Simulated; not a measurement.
Start of a relaxation of zinc blende CdTe, (001) cell, strained to ZnTe +1.0% (held in plane at the lattice of ZnTe strained by +1 %):

```xyz
4
Lattice="4.4136 0.0000 0.0000 0.0000 4.4136 0.0000 0.0000 0.0000 6.8847" Properties=species:S:1:pos:R:3 pbc="T T T"
Cd     0.0000     0.0000     0.0000
Te     2.2068     0.0000     1.7212
Cd     2.2068     2.2068     3.4424
Te     0.0000     2.2068     5.1635
```

Calculation: PBE (plane waves to 420 eV, PAW). Scalar-relativistic, without spin–orbit coupling. Its k-point mesh 7×7×5, Fermi–Dirac width 0.01 eV.

Held fixed: cell quantities a, b, angles; free forces relaxed under 0.01 eV/Å.

Question: What does it relax into, and how much energy is released?

Answer: The energy falls by 0.024 eV, and the end has space group I-4m2, which the start had and the run cannot lower.

```xyz
4
Lattice="4.4136 0.0000 0.0000 0.0000 4.4136 0.0000 0.0000 0.0000 7.0893" Properties=species:S:1:pos:R:3 pbc="T T T"
Cd     0.0000     0.0000     0.0000
Te     2.2068     0.0000     1.7723
Cd     2.2068     2.2068     3.5447
Te     0.0000     2.2068     5.3170
```
